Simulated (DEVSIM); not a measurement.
## Schottky contact on p-type InP

Device: Schottky contact on p-type InP, at 300 K.

```csv
layer (left to right),material,thickness (μm),Na (cm⁻³),τn (s),τp (s)
1,InP,5.30,5.6e16,5e-10,5e-10
2,InP,2.00,1.9e18,5e-10,5e-10
```

Left contact: Schottky, work function 4.894 eV, emission velocity 8.8e6 cm/s. Right contact: ohmic. Voltage is applied to the left contact. Recombination: SRH at mid-gap, Auger. Mobility is μmin + (μ − μmin)/(1 + (N/Nref)^α).

This is a model device: material constants are rounded textbook-type values typed into the input, and sizes, dopings and lifetimes were drawn at random. Values at 300 K.

```csv
parameter,InP
gap (eV),1.344
affinity (eV),4.38
permittivity,12.5
Nc (cm⁻³),5.7e17
Nv (cm⁻³),1.1e19
μn (cm²/Vs),5200
μp (cm²/Vs),170
"μn,min",400
"μp,min",10
"Nref,n",3e17
"Nref,p",4.9e17
αn,0.47
αp,0.62
Cn (cm⁶/s),9e-31
Cp (cm⁶/s),9e-31
```

DEVSIM, 1D drift-diffusion, Boltzmann statistics, complete ionisation; no tunnelling, impact ionisation, image-force lowering or self-heating. Metal contacts follow the ideal Schottky-Mott rule: no Fermi-level pinning, no interface dipoles.

The potential step across the device at zero bias is 0.785 V, the dark forward voltage at 1 A/cm² is 0.422 V and the dark forward voltage at 100 A/cm² is 0.592 V.

Small-signal capacitance in reverse bias (quasi-static):

| V (V) | C (nF/cm²) |
|---|---|
| 0.4 | 68.2 |
| 1 | 54.6 |
| 2 | 43.1 |
| 3 | 36.8 |
| 4 | 32.6 |
| 6 | 27.3 |

Dark reverse current:

```tsv
V (V)	J (A/cm²)
0.40	1.3e-7
1.00	1.4e-7
2.00	1.6e-7
3.00	1.8e-7
4.00	1.9e-7
6.00	2.1e-7
```
